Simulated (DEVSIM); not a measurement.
Structure: GaP p-n junction from an implanted or diffused profile, at 300 K.

```csv
layer (left to right),material,thickness (μm),Nd (cm⁻³),τn (s),τp (s)
1,GaP,63.0,8.4e14,5.6e-7,5.6e-7
```

Added acceptor profile: 2.6e16 cm⁻³ × exp(−(x − 0.03 μm)²/(2·(0.047 μm)²)). Left contact: ohmic. Right contact: ohmic. Voltage is applied to the left contact. Recombination: SRH at mid-gap, radiative, Auger. Mobility is constant in doping.

This is a model device: material constants are rounded textbook-type values typed into the input, and sizes, dopings and lifetimes were drawn at random. Values at 300 K.

| parameter | GaP |
|---|---|
| gap (eV) | 2.26 |
| affinity (eV) | 3.8 |
| permittivity | 11.1 |
| Nc (cm⁻³) | 1.8e19 |
| Nv (cm⁻³) | 1.9e19 |
| μn (cm²/Vs) | 250 |
| μp (cm²/Vs) | 150 |
| B (cm³/s) | 1e-13 |
| Cn (cm⁶/s) | 1e-30 |
| Cp (cm⁶/s) | 1e-30 |

Model (solved in DEVSIM): 1D drift-diffusion, Boltzmann statistics, complete ionisation; no tunnelling, impact ionisation, image-force lowering or self-heating.

Q: Tabulate band edges, carrier densities and field at 2.05 V on the left contact.

A: Energies count from the Fermi level of the right contact; mesh points crowd at the junctions.

| x (μm) | Ec (eV) | Ev (eV) | n (cm⁻³) | p (cm⁻³) | field (V/cm) |
|---|---|---|---|---|---|
| 0.000 | 0.033 | -2.227 | < 1e2 | 2.0e16 | 410 |
| 0.02298 | 0.033 | -2.227 | 4.2e12 | 2.1e16 | -500 |
| 0.05068 | 0.029 | -2.231 | 1.1e13 | 1.7e16 | -2900 |
| 0.08406 | 0.015 | -2.245 | 2.7e13 | 1.0e16 | -5300 |
| 0.1362 | -0.014 | -2.274 | 1.0e14 | 3.2e15 | -5200 |
| 0.1748 | -0.032 | -2.292 | 2.1e14 | 1.7e15 | -3800 |
| 0.2142 | -0.044 | -2.304 | 3.5e14 | 1.0e15 | -2700 |
| 0.2731 | -0.057 | -2.317 | 5.7e14 | 6.2e14 | -1600 |
| 0.3779 | -0.067 | -2.327 | 8.9e14 | 4.1e14 | -590 |
| 0.6261 | -0.072 | -2.332 | 1.1e15 | 3.2e14 | -17 |
| 1.214 | -0.070 | -2.330 | 1.1e15 | 3.1e14 | 43 |
| 3.546 | -0.060 | -2.320 | 1.1e15 | 2.9e14 | 44 |
| 8.134 | -0.040 | -2.300 | 1.1e15 | 2.6e14 | 46 |
| 19.01 | 0.012 | -2.248 | 1.0e15 | 2.0e14 | 49 |
| 45.93 | 0.155 | -2.105 | 9.5e14 | 1.1e14 | 56 |
| 55.77 | 0.212 | -2.048 | 9.2e14 | 7.7e13 | 60 |
| 59.94 | 0.237 | -2.022 | 8.9e14 | 4.6e13 | 64 |
| 61.72 | 0.249 | -2.011 | 8.6e14 | 2.3e13 | 67 |
| 62.62 | 0.255 | -2.005 | 8.5e14 | 7.7e12 | 69 |
| 62.85 | 0.257 | -2.003 | 8.4e14 | 3.1e12 | 70 |
| 62.95 | 0.257 | -2.002 | 8.4e14 | 1.0e12 | 70 |
| 63.00 | 0.258 | -2.002 | 8.4e14 | < 1e2 | 70 |
